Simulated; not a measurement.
## MgTe: response to strain

Consider MgTe in the zinc blende structure (space group F-43m, No. 216; a = 6.439 Å). Axes: x, y, z lie along the cube axes.

Strains are applied to the cell and any free atomic positions relax; under biaxial strain the out-of-plane vector relaxes too.

Calculations: Kohn–Sham DFT with the PBEsol functional, run with PAW and 420 eV plane waves, no spin-orbit coupling.

Candidates:
(a) biaxial strain +2.00 %, plane normal [001], relaxed out of plane
(b) biaxial strain −2.00 %, plane normal [001], relaxed out of plane
(c) biaxial strain −3.00 %, plane normal [001], relaxed out of plane

**Question.** Order them by out-of-plane strain, highest first.

**Answer.** (c) biaxial strain −3.00 %, plane normal [001], relaxed out of plane (+3.95 %), (b) biaxial strain −2.00 %, plane normal [001], relaxed out of plane (+2.66 %), (a) biaxial strain +2.00 %, plane normal [001], relaxed out of plane (-2.91 %)

Stability against distortions was not tested.
